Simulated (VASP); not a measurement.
## Ge: energy against strain

Ge (diamond, Fd-3m, 22.712 Å³/atom at zero strain, cube axes along x, y and z) under an equal strain ε along x and y, with z held. The unstrained cell is slightly smaller than this level's own minimum, so the energy has a linear term in strain. PBEsol in VASP (plane waves, PAW), 480 eV, 10×10×10 Γ-centred mesh, Methfessel-Paxton smearing 0.10 eV; ions are relaxed within the symmetry of each cell.

Here s stands for strain and y for E less E0.

| strain (%) | E less E0 (meV/atom) |
|---|---|
| -1.50 | 6.89 |
| -1.00 | 3.39 |
| -0.50 | 1.11 |
| 0.00 | 0.00 |
| 0.50 | 0.01 |
| 1.00 | 1.14 |
| 1.50 | 3.30 |
| 3.00 | ? |

Question: Using a parabola, estimate the missing y at s = 3.00 from the other rows, showing the fit.

Answer: Least squares gives y = -0.003 - 1.1693·s + 2.2662·s². Residuals (row less fit): 0.040, -0.042, -0.038, 0.003, 0.031, 0.046, -0.042; standard error 0.049 (degrees of freedom: 4). Twice the quadratic coefficient over the volume, 2 × 2.2662 meV × 10⁴ × 0.1602 / 22.712 Å³, is the elastic constants 2(C11 + C12) = 320 ± 3 GPa. At the withheld row, y = -0.003 - 1.1693 × 3.0 + 2.2662 × 3.0² = 16.885 meV/atom. The calculation gives 15.84 meV/atom, 1.045 meV/atom below the prediction (6.6 % of the range of y in the table). The row lies outside the fitted rows, so this is an extrapolation. From the scatter of the fitted rows alone, a prediction at this place has a standard error of 0.189 meV/atom, so the miss is 5.5 times that.

One order more, fitted to all 13 runs of the series, follows each within 0.04, so the miss is the next term of a smooth law. This level leaves no gap over 0.05 eV at strain -0.50, 0.00, 0.50, 3.00, where the mesh may be coarse. Rows are the converged runs of the series near zero and its far end; series whose fitted rows scatter by over a few per cent of the range, as at a crossing or softening among them, aren't shown in this form. Most that stay on the fit to the last digits aren't either.
